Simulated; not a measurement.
A working input for a (110) slab of Cu3Au (cut from a parent of space group no. 221; 8 atoms in the cell) (DFT, PBE, plane waves, PAW files):

Input:
```yaml
crystal:
  lattice:
    - [3.709616, 0.000000, 0.000000]
    - [0.000000, 5.246189, 0.000000]
    - [0.000000, 0.000000, 17.962000]
  atoms:
    - { symbol: Cu, position: [0.500000, 0.375000, 0.389712] }
    - { symbol: Cu, position: [0.500000, 0.875000, 0.389712] }
    - { symbol: Cu, position: [0.000000, 0.125000, 0.463239] }
    - { symbol: Cu, position: [0.500000, 0.875000, 0.536761] }
    - { symbol: Cu, position: [0.500000, 0.375000, 0.536761] }
    - { symbol: Cu, position: [0.000000, 0.625000, 0.610288] }
    - { symbol: Au, position: [0.000000, 0.625000, 0.463239] }
    - { symbol: Au, position: [0.000000, 0.125000, 0.610288] }
kpoints:
  mp_grid:
    grid: [5, 4, 1]
hamiltonian:
  xc: pbe
  pseudopotentials:
    paw: { folder: ./paw }
    kind: paw
scf:
  occupations:
    method: cold
    width: 0.02 Ry
output:
  forces: true
  eigenvalues: true
  stress: true
```

The run converged in 14 iterations: free energy E − TS (on the zero of these files) -66050.3831 eV; Fermi level (on the code's own zero) 2.24 eV; pressure averaged over the cell with its vacuum -0.32 GPa; largest force (vector length) 0.914 eV/Å. Each of these slips is then made, one at a time:

(1)
```diff
-    grid: [5, 4, 1]
+    grid: [1, 1, 1]
```

(2)
Cartesian positions (in Å) typed under `position`, where they are read as fractional

Predict the outcome of each change.


(1) A single k-point for a small metallic cell. The run converged in 20 iterations without an error; against the sound input the free energy goes up by 129 meV/atom and the largest force goes from 0.914 to 1.669 eV/Å.

(2) Fractional and Cartesian coordinates mixed up. The run ended without a result after 42 iterations.
```
refused after 42 iterations: one_centre_occupation = 2.20e0 (threshold 2.00e0); read on the Cu atom at site 1 (counted from 0), in its partial waves of l = 1. The loop had accepted its state. The figure is how many electrons the atom's PAW partial-wave expansion lays in one spin orbital inside its sphere. Of a state that the partial waves describe, [...]
```

The starting cell comes from a database of computed structures (which also holds hypothetical and non-ambient phases and stackings), without a prior relaxation at this level. The slab is cut from that crystal, and its faces are unrelaxed. Its lattice was rescaled in the plane by a random factor within 2.5 % of one. Spin polarisation is off. The two faces of this cut differ, and no dipole correction was used. Without a gap this mesh is coarse (it stands for a supercell whose shortest in-plane vector is 19 Å).

Left out of this page: 3 runs of the series outside the window shown, repeating another row's setting, or not comparable; 2 runs of the series stopped by limits of time or memory.
